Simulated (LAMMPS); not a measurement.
Simulation of a symmetric tilt boundary about [1-10] in Si (diamond structure), boundary plane (332).

Method: classical MD, pair style tersoff, file SiCGe.tersoff (SiCGe.tersoff-Si(D)-Ge); code LAMMPS.

Σ11, energy 0.85 J/m² at 0 K; heated in steps, 60 ps sampled at each, free outer surfaces; steps at which the grains lost their order are left out.

```
T (K)  disordered width (Å)  disordered share in the grains
-----  --------------------  ------------------------------
844                     1.5                            0.00
1181                    1.7                            0.00
1350                    1.8                            0.00
1518                      ?                            0.00
1636                      ?                            0.01
```

**Question.** Complete the blanks.

**Answer.** 
- 1636, disordered width (Å): 2.1
- 1518, disordered width (Å): 2.2

The two widths are nearly equal before rounding (2.13 and 2.15 Å), so they don't show the boundary narrowing on heating.
